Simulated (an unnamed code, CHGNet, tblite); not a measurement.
# Enthalpy of formation of antifluorite Li2Se: levels of theory against measurement

Reference value: -1.45 eV/atom (measured, 298 K, not corrected to a static lattice; as tabulated in Zhang et al. (2018), doi:10.1038/s41524-018-0065-z).

```tsv
level (code)	value (eV/atom)	difference (eV/atom)
IPEA1-xTB (tblite)	-1.844 ± 0.2	-0.394
CHGNet-r²SCAN	-1.423	+0.027
LDA (unnamed code)	-1.309	+0.141
PBE (unnamed code)	-1.271	+0.179
PBEsol (unnamed code)	-1.258	+0.192
PBE-D4 (unnamed code)	-1.254	+0.196
rVV10 (unnamed code)	-1.295	+0.155
r²SCAN (unnamed code)	-1.429	+0.021
HSE06 (unnamed code)	-1.389	+0.061
```

Leaving aside IPEA1-xTB (doubt noted below): Once the reference is moved by up to 0.030 eV/atom (a margin picked here for doubts on the reference and the settings, and for temperature and zero-point motion) and values within 0.010 eV/atom count as equal, the nearest can be r²SCAN (+0.021 eV/atom) or CHGNet-r²SCAN (+0.027 eV/atom). By the same margin the farthest can be PBE-D4 (+0.196 eV/atom) or PBEsol (+0.192 eV/atom). Within 0.3 eV/atom: CHGNet-r²SCAN, LDA, PBE, PBEsol, PBE-D4, rVV10, r²SCAN, HSE06.

The measured value isn't corrected to a static lattice, so vibrations enter the comparison.  A ± on a computed value is a rough bar: the spread of its extrapolation, a floor set from checks against published values, or a statistical error. IPEA1-xTB: this parameter set was refitted to ionisation energies, not structures. IPEA1-xTB: the run uses a supercell at the zone centre in place of a k mesh. HSE06: exact exchange on metals is sensitive to the k mesh and can open a false gap. Each level is taken at its own relaxed cell. The unnamed code's density-functional and Hartree–Fock values are scalar-relativistic unless marked +SOC, with PAW data made under PBE.

Machine-learned potentials (CHGNet-r²SCAN) are trained on DFT data: a solid inside that data is no test of them.

Differences are worked out from the printed values.

The unnamed code is an electronic-structure program.
